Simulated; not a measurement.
## A computed series for MoSi2: response to strain

Take MoSi$_{2}$ (space group I4/mmm, No. 139; a = 3.202 Å, c = 7.819 Å) as the base. Axes: x, y, z lie along a, b, c of the conventional cell.

Strains are applied to the cell and any free atomic positions relax; under biaxial strain the out-of-plane vector relaxes too.

All numbers come from r2SCAN (PAW, scalar-relativistic without spin-orbit coupling).

Candidates:
(a) uniaxial strain ε_xx = −1.64 %
(b) biaxial strain +0.60 %, plane normal [001]
(c) tensor shear ε_yz = +0.98 %
(d) biaxial strain +1.48 %, plane normal [001]

Base values:

The pressure is 0.0 GPa.

Notes on the quantities. pressure: mean of the normal stresses.

Question: Order them by pressure, lowest first.

Answer: (d) biaxial strain +1.48 %, plane normal [001] (-4.6 GPa), (b) biaxial strain +0.60 %, plane normal [001] (-2.0 GPa), (c) tensor shear ε_yz = +0.98 % (0.1 GPa), (a) uniaxial strain ε_xx = −1.64 % (3.6 GPa)

Without a gap, meshes like the base's 14×14×14 leave anisotropic stresses uncertain by several tenths of a GPa, and small strain energies with them. No symmetry-breaking start was tried, so stability is untested. The final runs are not spin-polarised.
